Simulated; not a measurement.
The reference is CsPbBr3 in the cubic perovskite structure (space group Pm-3m, No. 221; a = 5.872 Å).

Now apply this change: cell and atoms relaxed at a pressure of 60 GPa.

Levels (PAW): PBEsol (420 eV, no spin-orbit coupling); r2SCAN (500 eV, no SOC).

The geometry is relaxed with PBEsol.

| Property | Value |
|---|---|
| PBEsol pressure | 60.0 GPa |

Task: How does going to r2SCAN change the pressure?

Result: The pressure grows by 5.9 GPa, from 60.0 GPa to 65.9 GPa.

Single points use the geometry relaxed with PBEsol. Their cutoffs differ, which shifts pressures a little. The mesh was chosen for an insulator and is coarse for the gapless case. Load acts through the strain it causes; cell and atoms are relaxed under it. Stability against distortions was not tested. No other phases were tried under pressure. The final runs are not spin-polarised. Many cubic perovskites are stable only at high temperature; tilts and polar distortions were not tested. This is not the structure that CsPbBr3 has at room temperature and ambient pressure.
